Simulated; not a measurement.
**Effect of Zr on a Nb site on KNbO3**

The reference is a 15-atom supercell of KNbO$_{3}$ in the cubic perovskite structure (space group Pm-3m, No. 221; a = 3.996 Å) at its relaxed geometry.

It is then changed as follows: a neutral Zr on a Nb site, atoms relaxed at fixed cell, starting from a slightly rattled geometry.

The values are results of r2SCAN (PAW; 500 eV plane waves; spin-orbit coupling left out), earlier PAW set, not measurements. Γ-centred 4×5×5 mesh, Fermi–Dirac width 0.01 eV.

```csv
quantity,base,changed,shift
pressure,0.0 GPa,9.1 GPa,+9.1 GPa
largest displacement of a host atom from its site in the perfect cell,–,0.06 Å,–
mean distance from the defect site to its nearest host atoms,2.00 Å,2.06 Å,+0.06 Å
```

Final structure:

```
CELL_PARAMETERS angstrom
      3.99630    -3.99630    -3.99630
      0.00000     3.99630    -3.99630
      3.99630     0.00000     3.99630
ATOMIC_POSITIONS crystal
  K  0.00100 0.99866 0.00037
  K  0.66529 0.66533 0.33369
  K  0.33312 0.33202 0.66704
  Zr 0.83315 0.33196 0.66704
  Nb 0.50078 0.99869 0.00039
  Nb 0.16551 0.66533 0.33370
  O  0.65936 0.16125 0.32542
  O  0.33310 0.83204 0.66707
  O  0.00696 0.50280 0.00857
  O  0.00700 0.50282 0.49634
  O  0.65928 0.16121 0.83773
  O  0.33317 0.83205 0.16711
  O  0.00697 0.99046 0.49625
  O  0.65920 0.67347 0.83777
  O  0.33314 0.33200 0.16705
```

Cost of the whole job for the changed cell (relaxation, final SCF and bands): roughly 50 core-minutes.

Other magnetic orders, which the real material may have, were not ruled out. In so small a cell the defect repeats every few ångströms: this is an ordered compound, not a dilute defect. A case with no gap was solved on a k-mesh chosen for an insulator, which is coarse for it. Starting moments died away, wholly or in part, for Zr on a Nb site; another magnetic solution may exist. No Hubbard U is applied, and correlation can decide whether such a compound is a metal. Many cubic perovskites are stable only at high temperature; tilts and polar distortions were not tested. The defect cell is spin-polarised and ends with 1.0 μB. This is not the structure that KNbO3 has at room temperature and ambient pressure.
